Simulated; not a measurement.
Given:

```xyz
3
Lattice="3.0779 0.0000 0.0000 -1.5389 2.6261 0.0000 0.0000 0.0000 3.2238" Properties=species:S:1:pos:R:3 pbc="T T T"
Ti     0.0000     0.0000     0.0000
B      1.5389     0.8767     1.6119
B      0.0000     1.7495     1.6119
```

No spin polarisation.

Method: PBE, spin-orbit coupling left out. Γ-centred 22×22×18 mesh, Fermi–Dirac width 0.1 eV.

Question: Predict the stress and band gap.

Answer: 
- Stress (xx, yy, zz, yz, xz, xy; compression positive) = (-9.4, -0.9, -1.4, 0.0, 0.0, 0.0) GPa
- Band gap = zero

The cells carry an imposed strain or load. Whether these cells are dynamically stable was not tested. The final runs are not spin-polarised. The cell was made from TiB$_{2}$ (space group P6/mmm, No. 191) by this change: uniaxial strain ε_xx = +1.50 %.
